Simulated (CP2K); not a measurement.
A relaxation of cell and atoms of FeAs₂ (P1, 6 atoms in the cell) with CP2K.

Computed with LDA (Pade form), GPW, DZVP-MOLOPT-SR-GTH basis, GTH-PADE potentials (GTH_POTENTIALS) in CP2K.

```
CELL_PARAMETERS angstrom
      5.24610     0.00000     0.00000
      0.00000     5.96022     0.00000
      0.00000     0.00000     2.87388
ATOMIC_POSITIONS crystal
  Fe 0.00479 0.99521 0.00285
  Fe 0.48401 0.49974 0.49724
  As 0.18626 0.36282 0.98356
  As 0.82684 0.63988 0.00411
  As 0.67441 0.14630 0.49333
  As 0.32370 0.85606 0.51892
```

Reference input (self-consistent single point, DFT LDA (Pade form), GPW, DZVP-MOLOPT-SR-GTH basis, GTH-PADE potentials (GTH_POTENTIALS)): CUTOFF = 600 Ry; REL_CUTOFF = 60 Ry; SMEAR/METHOD = FERMI_DIRAC; ELECTRONIC_TEMPERATURE = 116.05 K; KPOINTS/SCHEME = MONKHORST-PACK 3 3 5; XC_FUNCTIONAL = PADE; Fe/BASIS_SET = DZVP-MOLOPT-SR-GTH; Fe/POTENTIAL = GTH-PADE-q16; As/BASIS_SET = DZVP-MOLOPT-SR-GTH; As/POTENTIAL = GTH-PADE-q5; METHOD = GPW; EPS_DEFAULT = 1e-10. This run's input differs from it in these lines:

```diff
@@ -2,3 +2,3 @@
   PROJECT run
-  RUN_TYPE ENERGY_FORCE
+  RUN_TYPE CELL_OPT
   PRINT_LEVEL MEDIUM
@@ -14,2 +14,3 @@
       EPS_DEFAULT 1E-10
+      EXTRAPOLATION USE_GUESS
     &END QS
@@ -91,2 +92,20 @@
 &END FORCE_EVAL
+&MOTION
+  &CELL_OPT
+    OPTIMIZER BFGS
+    MAX_ITER 60
+    MAX_FORCE 4E-4
+    RMS_FORCE 3E-4
+    EXTERNAL_PRESSURE [GPa] 0
+    PRESSURE_TOLERANCE [bar] 200
+  &END CELL_OPT
+  &PRINT
+    &CELL ON
+    &END CELL
+    &RESTART OFF
+    &END RESTART
+    &RESTART_HISTORY OFF
+    &END RESTART_HISTORY
+  &END PRINT
+&END MOTION
```

The program printed (abridged):

```
 SCF WAVEFUNCTION OPTIMIZATION

  Step     Update method      Time    Convergence         Total energy    Change
     1 NoMix/Diag. 0.20E+00      -     1.94265470      -273.7027715250 -2.74E+02
     2 Broy./Diag. 0.20E+00      -     0.60416937      -264.6445983863  9.06E+00
     3 Broy./Diag. 0.20E+00      -     0.09815560      -277.8119636520 -1.32E+01
     4 Broy./Diag. 0.20E+00      -     0.08501768      -273.2581372487  4.55E+00
     5 Broy./Diag. 0.20E+00      -     0.06630972      -271.3805177875  1.88E+00
     6 Broy./Diag. 0.20E+00      -     0.03841290      -272.0491015149 -6.69E-01
   [... 11 lines left out ...]
    18 Broy./Diag. 0.20E+00      -     0.00000133      -272.6275651398 -2.73E-06
    19 Broy./Diag. 0.20E+00      -     0.00000016      -272.6275638510  1.29E-06
    20 Broy./Diag. 0.20E+00      -     0.00000019      -272.6275596542  4.20E-06
    21 Broy./Diag. 0.20E+00      -     0.00000004      -272.6275585053  1.15E-06
  *** SCF run converged in    21 steps ***

  Overlap energy of the core charge distribution:               0.00000000195310
  Self energy of the core charge distribution:               -455.45048005201363
  Core Hamiltonian energy:                                    124.17089124969893
  Hartree energy:                                              91.24186815955227
  Exchange-correlation energy:                                -32.58983786445247
  Electronic entropic energy:                                  -0.00000000004454
  Fermi energy:                                                 0.33139530446017

  Total energy:                                              -272.62755850530641
  Total energy (extrapolated to T->0):                       -272.62755850528413

                     Mulliken Population Analysis

   [... lines left out ...]
  Fermi energy:                                                 0.33441335174743
  Total energy:                                              -272.63031504132465
 OPT| Pressure deviation [bar]                                 -49561.4069927682
 OPT| Pressure tolerance [bar]                                    200.0000000000
 OPT| Pressure is converged                                                   NO
  Fermi energy:                                                 0.35185707030573
  Total energy:                                              -272.63608777744787
 OPT| Pressure deviation [bar]                                     58.6022720992
 OPT| Pressure tolerance [bar]                                    200.0000000000
 OPT| Pressure is converged                                                  YES
   [... lines left out ...]
       4     As       2          5.054562                             -0.054562
       5     As       2          5.054536                             -0.054536
       6     As       2          5.054570                             -0.054570
 # Total charge                             52.000000                 -0.000000

 ENERGY| Total FORCE_EVAL ( QS ) energy [hartree]           -272.636087777447869
```

The run converged. 

Summary of the result:
```
Item                                                                                                    Result
------------------------------------------------  ------------------------------------------------------------
Free energy E − TS                                                                               -7418.8059 eV
Top of the valence band (on the code's own zero)                                                       9.38 eV
Gap on the k-point mesh                                                                                0.39 eV
Pressure                                                                                              0.01 GPa
Largest force (vector length)                                                                       0.004 eV/Å
Final cell                                        a = 5.2048 Å, b = 5.8615 Å, c = 2.8304 Å, α = β = γ = 90.00°
Final volume per atom                                                                                 14.39 Å³
Relaxation steps                                                                                            20
```

The starting cell comes from a database of computed structures (which also holds hypothetical and non-ambient phases and stackings), without a prior relaxation at this level. Its atoms were displaced at random from the sites of space group no. 58. Values carry the incompleteness of an atom-centred basis.

Cost on one core of a shared machine: roughly 20 min.
